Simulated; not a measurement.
**A computed series for CdGa2Te4: response to strain**

Base system: CdGa$_{2}$Te$_{4}$ (space group I-4, No. 82; a = 6.1049 Å, c = 11.7879 Å). Axes: x, y, z lie along a, b, c of the conventional cell.

Strains are applied to the cell and any free atomic positions relax.

Computed with PBEsol (PAW, scalar-relativistic without spin-orbit coupling).

Notes on the quantities. energy relative to the base: free energy F.

```tsv
change	band gap	shortest interatomic distance	energy relative to the base
base	1.13 eV	2.631 Å	0 meV/atom
uniaxial strain ε_xx = +0.75 %	1.10 eV	2.634 Å	+0.3 meV/atom
uniaxial strain ε_xx = +1.50 %	1.08 eV	2.636 Å	+1.0 meV/atom
uniaxial strain ε_xx = +2.25 %	1.05 eV	2.639 Å	+2.2 meV/atom
```

With Te present, leaving out spin-orbit coupling can change the band edges. No phonon test of stability was made.
